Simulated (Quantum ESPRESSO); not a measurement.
Checking a run of Quantum ESPRESSO on Li3Hg (Fm-3m, 4 atoms in the cell). The aim is a self-consistent single point with DFT, PBEsol, plane waves, PseudoDojo standard norm-conserving (PBESOL) pseudopotentials.

Input:

```fortran
&CONTROL
    calculation = 'scf'
    prefix = 'scf'
    outdir = './tmp/'
    pseudo_dir = './'
    tprnfor = .true.
    tstress = .true.
/
&SYSTEM
    ibrav = 0
    nat = 4
    ntyp = 2
    ecutwfc = 38
    occupations = 'smearing'
    smearing = 'fd'
    degauss = 0.0073499
/
&ELECTRONS
    conv_thr = 1.0d-10
    mixing_beta = 0.3
/
ATOMIC_SPECIES
Li     6.9400  Li.upf
Hg   200.5920  Hg.upf
CELL_PARAMETERS {angstrom}
   0.0000000000     3.2805000000     3.2805000000
   3.2805000000     0.0000000000     3.2805000000
   3.2805000000     3.2805000000     0.0000000000
ATOMIC_POSITIONS {angstrom}
Li    1.6402500000    1.6402500000    1.6402500000
Li    4.9207500000    4.9207500000    4.9207500000
Hg    0.0000000000    0.0000000000    0.0000000000
Li    3.2805000000    3.2805000000    3.2805000000
K_POINTS {automatic}
9 9 9  0 0 0
```

The program printed (abridged):

```
     Message from routine setup:
     using ibrav=0 with symmetry is DISCOURAGED, use correct ibrav instead
     G-vector sticks info
     --------------------
     sticks:   dense  smooth     PW     G-vecs:    dense   smooth      PW
   [... lines left out ...]

     atomic species   valence    mass     pseudopotential
     Li                3.00     6.94000     Li( 1.00)
     Hg               20.00   200.59200     Hg( 1.00)

     48 Sym. Ops., with inversion, found

   Cartesian axes

     site n.     atom                  positions (alat units)
         1        Li     tau(   1) = (   0.3535534   0.3535534   0.3535534  )
         2        Li     tau(   2) = (   1.0606602   1.0606602   1.0606602  )
         3        Hg     tau(   3) = (   0.0000000   0.0000000   0.0000000  )
         4        Li     tau(   4) = (   0.7071068   0.7071068   0.7071068  )

     number of k points=    35  Fermi-Dirac smearing, width (Ry)=  0.0073
                       cart. coord. in units 2pi/alat
        k(    1) = (   0.0000000   0.0000000   0.0000000), wk =   0.0027435
        k(    2) = (   0.0785674   0.0785674  -0.0785674), wk =   0.0219479
        k(    3) = (   0.1571348   0.1571348  -0.1571348), wk =   0.0219479
   [... 32 lines left out ...]

     Dense  grid:    15065 G-vectors     FFT dimensions: (  36,  36,  36)

     Initial potential from superposition of free atoms

     starting charge      28.9857, renormalised to      29.0000
     Self-consistent Calculation

     iteration #  1     ecut=    38.00 Ry     beta= 0.30

     Threshold (ethr) on eigenvalues was too large:
     Diagonalizing with lowered threshold

     total energy              =    -375.71273616 Ry
     estimated scf accuracy    <       0.19032178 Ry

     iteration #  2     ecut=    38.00 Ry     beta= 0.30

     total energy              =    -375.73987601 Ry
     estimated scf accuracy    <       0.00985273 Ry

     iteration #  3     ecut=    38.00 Ry     beta= 0.30

     total energy              =    -375.74026465 Ry
     estimated scf accuracy    <       0.00284919 Ry

   [... 6 blocks of this kind left out ...]

     iteration # 10     ecut=    38.00 Ry     beta= 0.30

     total energy              =    -375.74042571 Ry
     estimated scf accuracy    <          4.0E-10 Ry

     iteration # 11     ecut=    38.00 Ry     beta= 0.30
     End of self-consistent calculation

     the Fermi energy is     6.1549 ev

!    total energy              =    -375.74042571 Ry
     estimated scf accuracy    <          1.7E-11 Ry
     smearing contrib. (-TS)   =      -0.00393517 Ry
     internal energy E=F+TS    =    -375.73649054 Ry

     convergence has been achieved in  11 iterations

     Forces acting on atoms (cartesian axes, Ry/au):

     atom    1 type  1   force =     0.00000000    0.00000000    0.00000000
   [... zero for the other atoms too ...]

     Total force =     0.000000     Total SCF correction =     0.000000

          total   stress  (Ry/bohr**3)                   (kbar)     P=     -525.03
  -0.00356911  -0.00000000   0.00000000         -525.03       -0.00        0.00
  -0.00000000  -0.00356911   0.00000000           -0.00     -525.03        0.00
   0.00000000   0.00000000  -0.00356911            0.00        0.00     -525.03

   JOB DONE.
```

Q: Is this run sound? If not, what is wrong?

A: The run is not sound. The fault is an energy in the wrong unit. A bare number is read in the key's own unit, and eV, Ry (13.6 eV) and Ha (27.2 eV) lie far apart, so the setting ends up far from the one that was meant. To fix it, convert the value to the unit that the key expects. The run converged in 11 iterations without an error; against the sound input the free energy rises by 1.29 eV/atom and the pressure goes from -1.25 to -52.50 GPa.

The sound input it was made from differs as follows (other fixes are possible):
```diff
-    ecutwfc = 38
+    ecutwfc = 75
```

With that input, the run converged in 10 iterations: free energy E − TS -5117.3856 eV; Fermi level (on the code's own zero) 6.15 eV; pressure -1.25 GPa (DFT, PBEsol, plane waves, PseudoDojo standard norm-conserving (PBESOL) pseudopotentials).

On the sound input: the starting cell comes from a database of published, mostly measured structures (it also holds non-ambient and calculated ones), without a prior relaxation at this level.
